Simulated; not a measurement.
Consider NiSb in the NiAs type structure (space group P6_3/mmc, No. 194; a = 3.9806 Å, c = 5.1526 Å; not spin-polarised; relaxed with 0.1 eV smearing).

(Cell as relaxed with PBE.)

Levels (PAW): PBE (420 eV, spin-orbit coupling left out); PBEsol (420 eV, no SOC).

Each level relaxes its own structure.

```
base                      PBE    PBEsol
-------------------  --------  --------
volume per atom      17.68 Å³  16.85 Å³
lattice parameter a   3.981 Å   3.921 Å
band gap                 zero      zero
```

It is then changed as follows: an isotropic linear strain of +2.24 %, atoms relaxed at fixed cell.

```csv
quantity,PBE,PBEsol
"pressure (mean of the normal stresses, compression positive)",-6.3 GPa,___
energy relative to the base (free energy F),+25 meV/atom,___
band gap,zero,___
```

### Question
Predict the PBEsol column.

### Answer

- pressure (mean of the normal stresses, compression positive), PBEsol: -7.3 GPa
- energy relative to the base (free energy F), PBEsol: +28 meV/atom
- band gap, PBEsol: zero

PBE's pressure lies 1.0 GPa above PBEsol's; PBE's energy relative to the base lies 2.7 meV/atom below PBEsol's; the two agree on the band gap. Neither level is exact; PBEsol is the comparison here, not a measurement.

No phonon test of stability was made. Seeded moments were not kept for the base. The final runs are not spin-polarised.
